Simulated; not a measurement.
Partial pair distribution functions of a relaxed model of amorphous silicon (Si$_{64}$), broadened by 0.06 Å; density 2.24 g/cm³. Computed with PBE, scalar-relativistic without spin-orbit coupling (plane waves to 420 eV, PAW).

It comes from a melt-quench run on a machine-learned potential (CHGNet), relaxed afterwards by DFT. It is a model cell: composition and starting density were chosen by hand, and all elements were melted together. No dispersion term was used. Its density started from a set value of 2.26 and ended at 2.24 g/cm³. Cooling (nominally 480 K/ps over its main leg) ran many orders faster than in experiment, which tends to leave more defects and strain. A cell of this size samples the disorder only roughly. The volume was free in the relaxation, at fixed shape. Stress components on the final sampling reach 0.5 GPa. On a 2×2×2 Γ-centred mesh force components of up to 0.22 eV/Å stay, since the relaxation ran on one k-point at (1/4, 1/4, 1/4).

```json
[
 {"r (Å)": "2.10", "g Si-Si": "0.00"},
 {"r (Å)": "2.20", "g Si-Si": "0.34"},
 {"r (Å)": "2.30", "g Si-Si": "3.65"},
 {"r (Å)": "2.40", "g Si-Si": "5.71"},
 {"r (Å)": "2.50", "g Si-Si": "1.61"},
 {"r (Å)": "2.60", "g Si-Si": "0.34"},
 {"r (Å)": "2.70", "g Si-Si": "0.15"},
 {"r (Å)": "2.80", "g Si-Si": "0.06"},
 {"r (Å)": "2.90", "g Si-Si": "0.08"},
 {"r (Å)": "3.00", "g Si-Si": "0.11"},
 {"r (Å)": "3.10", "g Si-Si": "0.26"},
 {"r (Å)": "3.20", "g Si-Si": "0.34"},
 {"r (Å)": "3.30", "g Si-Si": "0.50"},
 {"r (Å)": "3.40", "g Si-Si": "0.86"},
 {"r (Å)": "3.50", "g Si-Si": "1.04"},
 {"r (Å)": "3.60", "g Si-Si": "1.28"},
 {"r (Å)": "3.70", "g Si-Si": "1.63"},
 {"r (Å)": "3.80", "g Si-Si": "1.73"},
 {"r (Å)": "3.90", "g Si-Si": "1.54"},
 {"r (Å)": "4.00", "g Si-Si": "1.61"},
 {"r (Å)": "4.10", "g Si-Si": "1.45"},
 {"r (Å)": "4.20", "g Si-Si": "1.40"},
 {"r (Å)": "4.30", "g Si-Si": "1.19"},
 {"r (Å)": "4.40", "g Si-Si": "0.83"},
 {"r (Å)": "4.50", "g Si-Si": "0.90"},
 {"r (Å)": "4.60", "g Si-Si": "0.86"},
 {"r (Å)": "4.70", "g Si-Si": "0.69"},
 {"r (Å)": "4.80", "g Si-Si": "0.71"},
 {"r (Å)": "4.90", "g Si-Si": "0.76"},
 {"r (Å)": "5.00", "g Si-Si": "0.72"},
 {"r (Å)": "5.10", "g Si-Si": "0.74"},
 {"r (Å)": "5.20", "g Si-Si": "0.86"},
 {"r (Å)": "5.30", "g Si-Si": "0.99"},
 {"r (Å)": "5.40", "g Si-Si": "1.03"},
 {"r (Å)": "5.50", "g Si-Si": "1.05"}
]
```

Within 2.72 Å each Si has 4.06 Si neighbours on average.
